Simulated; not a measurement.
# Element substitutions in La2O3

Start from La$_{2}$O$_{3}$ (space group P-3m1, No. 164; a = 3.906 Å, c = 6.040 Å).

Each row replaces one element on all its sites; cell and atoms are relaxed.

Levels (PAW): PBEsol (420 eV, scalar-relativistic without spin-orbit coupling); r2SCAN (500 eV, scalar-relativistic without spin-orbit coupling).

Band gaps by level, all at the geometries relaxed with PBEsol:

```tsv
case	PBEsol	r2SCAN
base	3.77 eV	4.23 eV
O → F	zero	zero
La → Ba	zero	zero
O → Te	0.99 eV	?
```

### Question
What belongs in the blanks?

### Answer

- O → Te, r2SCAN: 1.33 eV

The magnetic state is the one reached from the starting moments; the real material's order can differ, and small cells can't hold many antiferromagnetic ones. Single points use the geometry relaxed with PBEsol. Spin-orbit coupling, missing from the scalar runs, can matter with Te. No phonon test of stability was made. As relaxed here, La2F3, Ba2O3 and La2Te3 are hypothetical phases, not in the database extracts checked. Spin-polarised in the final run: PBEsol Ba2O3 and r2SCAN Ba2O3; the other runs are not. An odd electron count without spin: La2F3.
